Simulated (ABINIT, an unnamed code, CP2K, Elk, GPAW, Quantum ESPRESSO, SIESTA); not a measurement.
## One structure in several programs: MnBr2 (P-3m1, 3 atoms in the cell)

Self-consistent single point.

```yaml
crystal:
  lattice:
    - [3.90936, 0.00000, 0.00000]
    - [-1.95468, 3.38560, 0.00000]
    - [0.00000, 0.00000, 6.54697]
  atoms:
    - { symbol: Mn, position: [0.00000, 0.00000, 0.00000], spin: 4.0 }
    - { symbol: Br, position: [0.33333, 0.66667, 0.23213] }
    - { symbol: Br, position: [0.66667, 0.33333, 0.76787] }
```
(The spins are starting values, not results.)

All programs got the same cell, k-point mesh and kind of occupations, and the same starting moments (in the unnamed code's words: kpoints.mp_grid.grid = 6 6 3; magnetization.spin_polarized = true; scf.occupations.method = fermi_dirac; scf.occupations.width = 0.05 eV); potentials, basis and cutoffs are each program's usual ones.

```csv
code,model,pressure (GPa),largest force (eV/Å),gap on the mesh (eV),size of the net moment (μB/atom),k-points,cutoff
CP2K,"PBEsol, GPW, DZVP-MOLOPT-SR-GTH basis, GTH-PBE potentials (GTH_POTENTIALS)",-2.17,0.283,1.918,1.67,56,grid 600 Ry
ABINIT,"PBEsol, norm-conserving pseudopotentials (PseudoDojo nc-sr-04 PBEsol standard)",-2.59,0.368,1.658,1.67,17,48 Ha
SIESTA,"GGA PBEsol, numerical atomic orbitals DZP, PseudoDojo PBEsol standard norm-conserving potentials (rewritten from UPF to PSML)",-4.98,0.337,2.031,1.67,60,grid 300 Ry
Quantum ESPRESSO,"PBEsol, SSSP 1.1.2 efficiency (PBE) pseudopotentials",-2.65,0.367,1.603,1.67,17,50 Ry
GPAW,"PBEsol, GPAW PAW datasets PBEsol (made by gpaw-setup)",-2.45,0.348,1.548,1.67,17,800 eV
Elk,"PBEsol, all-electron FP-LAPW, Elk's shipped species files, APW+lo basis with extra local orbitals",–,–,1.503,1.67,17,rgkmax 8
unnamed code,"PBEsol, PAW files made with PBE",-2.65,0.374,–,1.67,17,420 eV
```

A dash marks a value that a program does not give, or that is left out as unsure.

The unnamed code's gap on the mesh, found by counting filled bands, is 1.57 eV; it is not included in the table, the spread or the medians.

Gaps are read on the mesh.

The spread over the programs that give each value: pressure within 2.81 GPa; largest force within 0.091 eV/Å; gap on the mesh within 0.528 eV; size of the net moment within 0.00 μB/atom.

The starting cell comes from a database of computed structures (which also holds hypothetical and non-ambient phases and stackings), without a prior relaxation at this level. Its lattice was rescaled by a random factor within 2.5 % of one. On the unnamed code's run: With one magnetic atom in the cell only a parallel order is possible.

Problem. Why do the programs differ, and what cannot be compared?

Solution. Differences of this kind can come from the potentials, where these differ, and from what each basis and cutoff leave unconverged. The zero of total energies and Fermi levels follows the potentials and each program's conventions, so they are not compared here. CP2K and SIESTA use small atom-centred bases, whose incompleteness enters pressures, forces and empty levels differently from a plane-wave cutoff. Elk treats all electrons, but the usual bases taken here (sphere radii, linearisation, local orbitals, empty states) were not tested for convergence, so the values are no reference for the others. The unnamed code's pressure is given at a fixed set of plane waves, as the other plane-wave codes print theirs; with its correction for the finite basis it is -2.62 GPa. Site moments depend on each program's spheres or projections; the total moment of the cell does not. The programs reduce the same mesh by symmetry to different extents, which changes the work and not the result. In the pressure, SIESTA (by 2.36) lies more than 1 GPa from the median of the plane-wave programs. In the gap, CP2K (by 0.316) and SIESTA (by 0.429) lie more than 0.12 eV from the median of the plane-wave programs. In the force vectors, CP2K (by 0.084) lies more than 0.08 eV/Å from the median of the plane-wave programs.

Left out of this page: FLEUR (unsound by tests on forces, stress, charge or solver warnings).

The unnamed code is a quantum-chemistry and plane-wave program.

Keys are those of the unnamed code.
